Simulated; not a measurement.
Start from InSb in the zinc blende structure (space group F-43m, No. 216; a = 6.635 Å).

Calculations: PBE, no spin-orbit coupling, earlier PAW set.

For the base:

```
Quantity              Result
-------------------  -------
Lattice parameter a  6.635 Å
Band gap                zero
```

It is then changed as follows: full substitution Sb → Rh, then cell and atoms are relaxed.

Problem. Estimate the effect on the lattice parameter a and band gap.

Solution. The lattice parameter a shrinks by 0.645 Å (6.635 Å → 5.990 Å); the band gap remains zero.

Spin-orbit coupling, missing from the scalar runs, can matter with Sb. No phonon test of stability was made. As relaxed here, InRh is a hypothetical phase, not in the database extracts checked. The final runs are not spin-polarised. A zero or small gap of InSb can be the functional's error rather than a property of the material.
